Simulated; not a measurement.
The parent structure is SnF4 (space group I4/mmm, No. 139; a = 4.1053 Å, c = 8.1766 Å; layered, stacked along the Cartesian z axis). Axes: x, y, z lie along a, b, c of the conventional cell.

The change: the symmetric strain tensor [0.0004 0.0058 -0.0132; 0.0058 -0.0071 -0.0046; -0.0132 -0.0046 0.0089], atoms relaxed at fixed cell.

Levels (PAW): PBEsol (420 eV, without spin-orbit coupling); r2SCAN (500 eV, no SOC); HSE06 (420 eV, no SOC).

At the geometry relaxed with PBEsol, these levels gave the following band gaps, in shuffled order: (a) 4.12 eV, (b) 3.28 eV, (c) 5.56 eV.

Problem. Match each gap to its level.

Solution. (a) r2SCAN; (b) PBEsol; (c) HSE06.

Single points use the geometry relaxed with PBEsol. HSE06 was sampled on its mesh, a few special points and the semilocal edge points, so its gap is an upper bound. Whether these cells are dynamically stable was not tested. No dispersion term is included in the PBEsol runs.
